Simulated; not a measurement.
System: cubic perovskite CsHgCl3. Method: PBE (plane waves, PAW).

Run with plane-wave cutoff 520 eV, scalar-relativistic PAW data made under PBE.

Computed at the level's own relaxed cell.

Problem. Predict the equilibrium volume per atom and equilibrium lattice constant a.

Solution. 
- equilibrium volume per atom: 31.44 Å³/atom
- equilibrium lattice constant a: 5.397 Å

Measured, for comparison: equilibrium volume per atom 31.67 Å³/atom (temperature not stated, no zero-point or thermal correction; as tabulated in Moreira and Dias (2007), arXiv:cond-mat/0703451). Computed (rounded) less measured: equilibrium volume per atom -0.7 %. A static lattice is as a rule a little smaller and stiffer than an uncorrected measurement, which narrows the difference in the equilibrium volume per atom and would widen misses of the other sign.

Note: the relaxation could not lower the start's symmetry, so the cell can be a saddle point above a distorted one.

Spin–orbit coupling is not included; it can shift volumes and moduli of such heavy elements.

Static lattice: no zero-point or thermal effects.

Cost on a shared machine: about 4 core-minutes (a rough figure).

The program is a code for electronic structure.
